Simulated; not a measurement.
Start of a relaxation of (Si)4/(Ge)16 zinc blende (110) superlattice on Ge (the substrate's cell is 0.3 % off cubic on its mesh, so the two in-plane strains differ):

```yaml
crystal:
  lattice:
    - [4.07765, 0.00000, 0.00000]
    - [0.00000, 5.75065, 0.00000]
    - [0.00000, 0.00000, 40.07845]
  atoms:
    - { symbol: Si, position: [0.00000, 0.00000, 0.00000] }
    - { symbol: Si, position: [0.50000, 0.25000, 0.00000] }
    - { symbol: Si, position: [0.50000, 0.50000, 0.04652] }
    - { symbol: Si, position: [0.00000, 0.75000, 0.04652] }
    - { symbol: Si, position: [0.00000, 0.00000, 0.09303] }
    - { symbol: Si, position: [0.50000, 0.25000, 0.09303] }
    - { symbol: Si, position: [0.50000, 0.50000, 0.13955] }
    - { symbol: Si, position: [0.00000, 0.75000, 0.13955] }
    - { symbol: Ge, position: [0.00000, 0.00000, 0.18824] }
    - { symbol: Ge, position: [0.50000, 0.25000, 0.18824] }
    - { symbol: Ge, position: [0.50000, 0.50000, 0.23911] }
    - { symbol: Ge, position: [0.00000, 0.75000, 0.23911] }
    - { symbol: Ge, position: [0.00000, 0.00000, 0.28999] }
    - { symbol: Ge, position: [0.50000, 0.25000, 0.28999] }
    - { symbol: Ge, position: [0.50000, 0.50000, 0.34086] }
    - { symbol: Ge, position: [0.00000, 0.75000, 0.34086] }
    - { symbol: Ge, position: [0.00000, 0.00000, 0.39173] }
    - { symbol: Ge, position: [0.50000, 0.25000, 0.39173] }
    - { symbol: Ge, position: [0.50000, 0.50000, 0.44260] }
    - { symbol: Ge, position: [0.00000, 0.75000, 0.44260] }
    - { symbol: Ge, position: [0.00000, 0.00000, 0.49347] }
    - { symbol: Ge, position: [0.50000, 0.25000, 0.49347] }
    - { symbol: Ge, position: [0.50000, 0.50000, 0.54434] }
    - { symbol: Ge, position: [0.00000, 0.75000, 0.54434] }
    - { symbol: Ge, position: [0.00000, 0.00000, 0.59521] }
    - { symbol: Ge, position: [0.50000, 0.25000, 0.59521] }
    - { symbol: Ge, position: [0.50000, 0.50000, 0.64608] }
    - { symbol: Ge, position: [0.00000, 0.75000, 0.64608] }
    - { symbol: Ge, position: [0.00000, 0.00000, 0.69695] }
    - { symbol: Ge, position: [0.50000, 0.25000, 0.69695] }
    - { symbol: Ge, position: [0.50000, 0.50000, 0.74782] }
    - { symbol: Ge, position: [0.00000, 0.75000, 0.74782] }
    - { symbol: Ge, position: [0.00000, 0.00000, 0.79869] }
    - { symbol: Ge, position: [0.50000, 0.25000, 0.79869] }
    - { symbol: Ge, position: [0.50000, 0.50000, 0.84956] }
    - { symbol: Ge, position: [0.00000, 0.75000, 0.84956] }
    - { symbol: Ge, position: [0.00000, 0.00000, 0.90044] }
    - { symbol: Ge, position: [0.50000, 0.25000, 0.90044] }
    - { symbol: Ge, position: [0.50000, 0.50000, 0.95131] }
    - { symbol: Ge, position: [0.00000, 0.75000, 0.95131] }
```

Calculation: PBE (plane waves to 420 eV, PAW). No spin–orbit coupling. Its k-point mesh 8×6×1, Fermi–Dirac width 0.01 eV.

Held fixed: cell quantities a, b, angles; free forces relaxed under 0.02 eV/Å.

**Question.** What does it relax into, and how much energy is released?

**Answer.** The energy falls by 0.103 eV, and the end has space group Pmna, which the start had and the run cannot lower.

```yaml
crystal:
  lattice:
    - [4.07765, 0.00000, 0.00000]
    - [0.00000, 5.75065, 0.00000]
    - [0.00000, 0.00000, 40.18354]
  atoms:
    - { symbol: Si, position: [0.00000, 0.00638, 0.99966] }
    - { symbol: Si, position: [0.50000, 0.24362, 0.99966] }
    - { symbol: Si, position: [0.50000, 0.50425, 0.04625] }
    - { symbol: Si, position: [0.00000, 0.74575, 0.04625] }
    - { symbol: Si, position: [0.00000, 0.00425, 0.09330] }
    - { symbol: Si, position: [0.50000, 0.24575, 0.09330] }
    - { symbol: Si, position: [0.50000, 0.50638, 0.13989] }
    - { symbol: Si, position: [0.00000, 0.74362, 0.13989] }
    - { symbol: Ge, position: [0.00000, 0.99717, 0.18881] }
    - { symbol: Ge, position: [0.50000, 0.25283, 0.18881] }
    - { symbol: Ge, position: [0.50000, 0.49915, 0.23999] }
    - { symbol: Ge, position: [0.00000, 0.75085, 0.23999] }
    - { symbol: Ge, position: [0.00000, 0.99994, 0.29076] }
    - { symbol: Ge, position: [0.50000, 0.25006, 0.29076] }
    - { symbol: Ge, position: [0.50000, 0.49996, 0.34146] }
    - { symbol: Ge, position: [0.00000, 0.75004, 0.34146] }
    - { symbol: Ge, position: [0.00000, 0.99994, 0.39219] }
    - { symbol: Ge, position: [0.50000, 0.25006, 0.39219] }
    - { symbol: Ge, position: [0.50000, 0.49992, 0.44292] }
    - { symbol: Ge, position: [0.00000, 0.75008, 0.44292] }
    - { symbol: Ge, position: [0.00000, 0.99991, 0.49366] }
    - { symbol: Ge, position: [0.50000, 0.25009, 0.49366] }
    - { symbol: Ge, position: [0.50000, 0.49991, 0.54440] }
    - { symbol: Ge, position: [0.00000, 0.75009, 0.54440] }
    - { symbol: Ge, position: [0.00000, 0.99991, 0.59515] }
    - { symbol: Ge, position: [0.50000, 0.25009, 0.59515] }
    - { symbol: Ge, position: [0.50000, 0.49991, 0.64589] }
    - { symbol: Ge, position: [0.00000, 0.75009, 0.64589] }
    - { symbol: Ge, position: [0.00000, 0.99992, 0.69663] }
    - { symbol: Ge, position: [0.50000, 0.25008, 0.69663] }
    - { symbol: Ge, position: [0.50000, 0.49994, 0.74736] }
    - { symbol: Ge, position: [0.00000, 0.75006, 0.74736] }
    - { symbol: Ge, position: [0.00000, 0.99996, 0.79809] }
    - { symbol: Ge, position: [0.50000, 0.25004, 0.79809] }
    - { symbol: Ge, position: [0.50000, 0.49994, 0.84879] }
    - { symbol: Ge, position: [0.00000, 0.75006, 0.84879] }
    - { symbol: Ge, position: [0.00000, 0.99915, 0.89956] }
    - { symbol: Ge, position: [0.50000, 0.25085, 0.89956] }
    - { symbol: Ge, position: [0.50000, 0.49717, 0.95074] }
    - { symbol: Ge, position: [0.00000, 0.75283, 0.95074] }
```
